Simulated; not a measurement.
Start from AgI in the rock salt structure (space group Fm-3m, No. 225; a = 6.031 Å; a model cell, its experimental status unchecked).

Levels (PAW): PBE-D3(BJ) (420 eV, no SOC); PBE+SOC (420 eV, noncollinear with spin-orbit coupling).

The geometry is relaxed with PBE-D3(BJ).

| Quantity | Value |
|---|---|
| PBE-D3(BJ) band gap | 0.55 eV |
| PBE-D3(BJ) electron mass | 0.44 mₑ along k, 0.22 mₑ across (at X) |
| PBE-D3(BJ) smallest direct gap | 2.52 eV |

With PBE+SOC at the same geometry, the band gap drops by 0.24 eV (0.55 eV → 0.31 eV); the electron mass is still 0.44 mₑ along k, 0.22 mₑ across (at X); the smallest direct gap drops by 0.36 eV, from 2.52 eV to 2.16 eV.

Single points use the geometry relaxed with PBE-D3(BJ). The spin-orbit shifts are approximate. With I present, leaving out spin-orbit coupling can change the band edges. Masses are band curvatures over ±0.01 Å⁻¹ around the edge. Along k means along the line from Γ to the band edge. Whether these cells are dynamically stable was not tested. The base started in Pnma and relaxed to Fm-3m at this level. This is not the structure that AgI has at room temperature and ambient pressure.
